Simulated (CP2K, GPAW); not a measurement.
A CP2K input for a self-consistent single point of CaCl2 (P1, 6 atoms in the cell) (DFT PBEsol, GPW, DZVP-MOLOPT-SR-GTH basis, GTH-PBE potentials (GTH_POTENTIALS)):

```
&GLOBAL
  PROJECT cacl2
  RUN_TYPE ENERGY_FORCE
  PRINT_LEVEL MEDIUM
&END GLOBAL
&FORCE_EVAL
  METHOD Quickstep
  STRESS_TENSOR ANALYTICAL
  &DFT
    BASIS_SET_FILE_NAME BASIS_MOLOPT
    POTENTIAL_FILE_NAME GTH_POTENTIALS
    &QS
      METHOD GPW
      EPS_DEFAULT 1E-10
    &END QS
    &MGRID
      CUTOFF 500
      REL_CUTOFF 50
      NGRIDS 5
    &END MGRID
    &SCF
      SCF_GUESS ATOMIC
      EPS_SCF 1E-7
      MAX_SCF 100
      ADDED_MOS 9
      &DIAGONALIZATION
        ALGORITHM STANDARD
      &END DIAGONALIZATION
      &MIXING
        METHOD BROYDEN_MIXING
        ALPHA 0.3
        NBUFFER 10
      &END MIXING
    &END SCF
    &KPOINTS
      SCHEME MONKHORST-PACK 3 3 5
    &END KPOINTS
    &XC
      &XC_FUNCTIONAL
        &PBE
          PARAMETRIZATION PBESOL
        &END PBE
      &END XC_FUNCTIONAL
    &END XC
    &PRINT
      &MO
        EIGENVALUES T
        OCCUPATION_NUMBERS T
        NDIGITS 8
        FILENAME mo
        &EACH
          QS_SCF 0
        &END EACH
        ADD_LAST NUMERIC
      &END MO
      &MULLIKEN ON
      &END MULLIKEN
    &END PRINT
  &END DFT
  &SUBSYS
    &CELL
      ABC 6.31136000 6.46567000 4.17879000
      ALPHA_BETA_GAMMA 90.00000000 90.00000000 90.00000000
      PERIODIC XYZ
    &END CELL
    &COORD
      Ca       3.13385532     3.26193698     2.14649817
      Ca      -0.01309607     0.06172129    -0.03451681
      Cl       4.92361816     1.05724696     2.16474276
      Cl       1.38478812     5.31158670     2.06411750
      Cl       1.78605177     2.08193927     0.00817371
      Cl       4.56317639     4.38974380    -0.08083033
    &END COORD
    &KIND Ca
      BASIS_SET DZVP-MOLOPT-SR-GTH-q10
      POTENTIAL GTH-PBE-q10
    &END KIND
    &KIND Cl
      BASIS_SET DZVP-MOLOPT-SR-GTH-q7
      POTENTIAL GTH-PBE-q7
    &END KIND
  &END SUBSYS
  &PRINT
    &FORCES ON
    &END FORCES
    &STRESS_TENSOR ON
    &END STRESS_TENSOR
  &END PRINT
&END FORCE_EVAL
```

Question: Translate this input to GPAW.

Answer: This is the input that was run; spellings and numerical settings could be chosen otherwise.

```python
from ase import Atoms
from ase.units import GPa
from gpaw import GPAW

atoms = Atoms(['Ca', 'Ca', 'Cl', 'Cl', 'Cl', 'Cl'],
              cell=[[6.311360, 0.000000, 0.000000],
                    [0.000000, 6.465670, 0.000000],
                    [0.000000, 0.000000, 4.178790]],
              scaled_positions=[[0.496542, 0.504501, 0.513665],
                                [-0.002075, 0.009546, -0.008260],
                                [0.780120, 0.163517, 0.518031],
                                [0.219412, 0.821506, 0.493951],
                                [0.282990, 0.321999, 0.001956],
                                [0.723010, 0.678931, -0.019343]],
              pbc=True)

calc = GPAW(mode={'name': 'pw', 'ecut': 600},
            xc='PBEsol',
            kpts=(3, 3, 5),
            occupations={'name': 'fixed-uniform'},
            nbands=-6,
            convergence={'density': 1e-05, 'energy': 1e-05, 'bands': -4},
            symmetry={'symmorphic': False, 'tolerance': 0.0005},
            maxiter=120,
            txt='-')

atoms.calc = calc

energy = atoms.get_potential_energy()
print('Energy (eV):', round(energy, 6))
forces = atoms.get_forces()
print('Forces (eV/Ang):')
print(forces.round(5))
stress = atoms.get_stress()
print('Stress (GPa, Voigt):', (stress / GPa).round(4))
```

Basis, cutoffs, solver keys and any potentials are the target program's own. This input uses DFT PBEsol, plane waves, GPAW PAW datasets PBEsol (made by gpaw-setup).

The starting cell comes from a database of computed structures (which also holds hypothetical and non-ambient phases and stackings), without a prior relaxation at this level. Its atoms were displaced at random from the sites of space group no. 58.
